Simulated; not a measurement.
**Worked example: self-consistent single point of CdAg3 (R-3m, 4 atoms in the cell) in the unnamed code**

Level of theory: LDA (PW92), PAW files made with PBE (plane waves; the unnamed code).

The input file:

Unnamed-code input:
```yaml
# CdAg3
crystal:
  lattice:
    - [1.483945, 0.856756, 9.494767]
    - [-1.483945, 0.856756, 9.494767]
    - [0.000000, -1.713512, 9.494767]
  atoms:
    - { symbol: Cd, position: [0.000000, 0.000000, 0.000000] }
    - { symbol: Ag, position: [0.751867, 0.751867, 0.751867] }
    - { symbol: Ag, position: [0.248133, 0.248133, 0.248133] }
    - { symbol: Ag, position: [0.500000, 0.500000, 0.500000] }
kpoints:
  mp_grid: { grid: [8, 8, 8] }
hamiltonian:
  xc: lda
  pseudopotentials: { paw: { folder: ./paw }, kind: paw }
scf:
  occupations: { method: fermi_dirac, width: 0.136 }
output:
  forces: true
  eigenvalues: true
  stress: true
```

Output (repeated stretches shortened):

```
WARN basis.ecutwfc = 420 eV, the default
WARN dft: RAYON_NUM_THREADS=1 ignored (pool sized by the plan → 1); use --threads N
basis.fft_grid_basis auto: the FFT boxes are laid along the combinations [[1, 0, -1], [0, 1, -1], [0, 0, 1]] of the cell's own vectors, 2.968, 2.968 and 9.648 …
Pseudopotentials: kind: paw
Pseudopotential: Cd, paw, valence charge 20
Pseudopotential: Ag, paw, valence charge 19
Crystal: 4 atoms, lattice volume = 72.429 Å³
Basis set: ecut = 420 eV, 1387 PW (Γ), FFT grids on a1−a3, a2−a3, a3
Bands: 47, of which v1, the nominal top of the filled ones, is band 39 counted from 1 (38 counted from 0)
Symmetry: 12 space group operations
Space group: R-3m (ITA 166), of the structure as read, at distance tolerance 4.2e-5 Å
k-points: 65 of 512
PAW frozen core: Cd, regenerated for the run's functional, and the local potential with it
PAW frozen core: Ag, regenerated for the run's functional, and the local potential with it
Initial density: superposition of atomic densities (chi_scale 0.1, normalization cell, long waves kept (reshape's long-wave potential 0.68 eV rms))
Initial wavefunctions: pseudopotential atomic-orbital guess
Eigensolver: davidson
Functional: x = slater, c = lda
SCF iter   1: F=—  HF=-30495.521545 eV  |F-HF|=—  |Δ(HF+E_count)|=         —  Δρ=1.09e-1  dr2=2.24e1  ethr=3.10e-3  ⟨swp⟩=6.1  Hψ=10355  notcnv=0  defer=23
all-band conjugate gradients solve this SCF's bands
preconditioner: auto → Kerker (q_TF=auto, 2.756 Å⁻¹)
SCF iter   2: F=—  HF=-30493.538416 eV  |F-HF|=—  |Δ(HF+E_count)|=    1.98e0  Δρ=4.94e-2  dr2=8.55e0  ethr=3.10e-3  ⟨swp⟩=2.0  Hψ=5080  notcnv=0  defer=93
SCF iter   3: F=—  HF=-30492.670520 eV  |F-HF|=—  |Δ(HF+E_count)|=   8.68e-1  Δρ=1.48e-2  dr2=1.76e0  ethr=3.10e-3  ⟨swp⟩=2.4  Hψ=4125  notcnv=0  defer=109
SCF iter   4: F=—  HF=-30492.508217 eV  |F-HF|=—  |Δ(HF+E_count)|=   1.62e-1  Δρ=5.55e-3  dr2=1.42e-1  ethr=2.29e-3  ⟨swp⟩=2.2  Hψ=3761  notcnv=0  defer=103
SCF iter   5: F=—  HF=-30492.488308 eV  |F-HF|=—  |Δ(HF+E_count)|=   1.99e-2  Δρ=2.32e-3  dr2=8.91e-3  ethr=1.84e-4  ⟨swp⟩=1.2  Hψ=3414  notcnv=0  defer=98
SCF iter   6: F=—  HF=-30492.486807 eV  |F-HF|=—  |Δ(HF+E_count)|=   1.50e-3  Δρ=1.03e-3  dr2=1.03e-3  ethr=1.16e-5  ⟨swp⟩=2.3  Hψ=4953  notcnv=0  defer=98
SCF iter   7: F=—  HF=-30492.486591 eV  |F-HF|=—  |Δ(HF+E_count)|=   2.17e-4  Δρ=2.15e-4  dr2=6.46e-5  ethr=1.34e-6  ⟨swp⟩=2.0  Hψ=4342  notcnv=0  defer=96
SCF iter   8: F=—  HF=-30492.486590 eV  |F-HF|=—  |Δ(HF+E_count)|=   5.17e-7  Δρ=7.95e-5  dr2=8.30e-6  ethr=8.39e-8  ⟨swp⟩=2.8  Hψ=5026  notcnv=0  defer=96
SCF iter   9: F=—  HF=-30492.486588 eV  |F-HF|=—  |Δ(HF+E_count)|=   2.11e-6  Δρ=3.34e-5  dr2=1.40e-6  ethr=1.08e-8  ⟨swp⟩=2.0  Hψ=4595  notcnv=0  defer=96
SCF iter  10: F=—  HF=-30492.486588 eV  |F-HF|=—  |Δ(HF+E_count)|=   3.42e-7  Δρ=1.12e-5  dr2=1.22e-7  ethr=1.81e-9  ⟨swp⟩=2.5  Hψ=4673  notcnv=0  defer=96
SCF iter  11: F=-30492.486588 eV  HF=-30492.486588 eV  |F-HF|=7.06e-9  |Δ(HF+E_count)|=   2.90e-8  Δρ=3.17e-6  dr2=9.21e-9  ethr=1.30e-10  ⟨swp⟩=9.9  Hψ=11879  notcnv=0
SCF 1 converged in 11 iterations: F = -30492.486588 eV  dr2 = 9.21e-9
SCF converged after 11 iterations
Free energy (F): -30492.486588 eV
Harris-Foulkes:  -30492.486588 eV  (|F-HF|=7.06e-9)
Internal energy: -30492.412551 eV  (E = F + TS)
E sigma→0 (E₀):  -30492.449570 eV
Entropy (-TS):   -0.074036 eV (-18.509 meV/atom)
Fermi energy:    16.196546 eV
--- Per-component energies (eV) ---
  E_band       = -1131.120356
  E_kinetic    = 1842.454987
  E_local      = -9203.848417  (includes V_loc(G=0)·N_el)
  E_nonlocal   = 241.558529
  E_hartree    = 4424.260259
  E_xc         = -630.065006
  E_vxc        = -799.569219  (∫ρ·V_xc dr)
  E_paw        = -15431.423981  (= ΣΔE_a)
  E_vpaw       = -2060.235331  (= ΣTr[D̂ρ^β])
  E_aug_tail   = 0.001447  (compensation charges beyond the density's cutoff)
  E_ewald      = -11738.291364
  E_core_change = 2.940993  (= ΣΔE_core)
  E_smearing   = -0.074036  (= −TS)
  E_closure    = 0.000000  (closes the sum)
  Σ components = -30492.486588   (vs F -30492.486588, Δ=0.00e0)
--- Forces (eV/Å), atoms counted from 1 ---
  atom   1  Cd     0.00000000    -0.00000000     0.00000000
  atom   2  Ag     0.00000000     0.00000000     0.09365698
  atom   3  Ag     0.00000000    -0.00000000    -0.09365698
  atom   4  Ag     0.00000000     0.00000000     0.00000000
  max |Σ_I F_I| component: 1.39e-17 eV/Å
--- Stress (GPa, compression-positive) ---
       -7.964993      -0.000000       0.000000
       -0.000000      -7.964993      -0.000000
        0.000000      -0.000000      -7.345242
  P = ⅓ Tr σ = -7.7584 GPa (-77.584 kbar)
  The stress holds the Pulay correction. Without it, at fixed plane waves, as pw.x and ABINIT print it: P = -7.7959 GPa
--- Band table (eV; the first three rows and the last of 65) ---
  k-point 0: bands = ["-86.7755", "-75.7105", "-75.7104", "-75.3868", "-47.8918", "-47.8918", "-47.8575", "-39.2755", "-39.2661", "-39.1765", "-39.1765", "-39.1762", "-39.1762", "-38.9300", "-38.8564", "-38.8564", "6.2903", "6.8313", "6.8313", [...]
  k-point 1: bands = ["-86.7748", "-75.7093", "-75.7092", "-75.3857", "-47.8999", "-47.8939", "-47.8566", "-39.2728", "-39.2649", "-39.1902", "-39.1898", "-39.1800", "-39.1796", "-38.9291", "-38.8694", "-38.8597", "6.4479", "6.7822", "6.9754", [...]
  k-point 2: bands = ["-86.7733", "-75.7066", "-75.7065", "-75.3830", "-47.9196", "-47.8990", "-47.8545", "-39.2664", "-39.2620", "-39.2235", "-39.2219", "-39.1884", "-39.1879", "-38.9272", "-38.9006", "-38.8679", "6.4048", "6.9586", "6.9837", [...]
  k-point 64: bands = ["-86.7755", "-75.7105", "-75.7104", "-75.3868", "-47.8918", "-47.8918", "-47.8575", "-39.2757", "-39.2659", "-39.1765", "-39.1765", "-39.1762", "-39.1762", "-38.9300", "-38.8564", "-38.8564", "6.2906", "6.8314", "6.8314", [...]
```

The run converged in 11 iterations.

The starting cell comes from a database of computed structures (which also holds hypothetical and non-ambient phases and stackings), without a prior relaxation at this level. With a pressure of about -8 GPa the cell is away from its equilibrium volume at this level. The unnamed code's pressure includes its estimate of the finite-basis (Pulay) stress.
